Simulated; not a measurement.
The (100) surface of germanium, 2 pairs of surface atoms bonded, Cl on both atoms of one pair (paired Ge at depth 0.0 Å), H elsewhere (bottom of the slab: built like the top, H on every dangling bond, free)

These are PBE (plane waves to 420 eV, PAW) values and carry that method's errors.

Set-up: 44 atoms, 15.2 Å thick at the start with caps and adatoms; mesh 4x4x1; 0.025 eV smearing; dipole correction on; 4 atoms held, the rest relaxed; symmetry of the start imposed; no spin, no spin-orbit, no U. It is one candidate, not shown to be the stable structure of the face.

* **gap of the slab on its k-mesh**: 0.75 eV
* **highest filled level below the top vacuum level**: 5.74 eV
* **energy released by relaxation**: 1.53 eV
* **cost**: very roughly 30 core-minutes
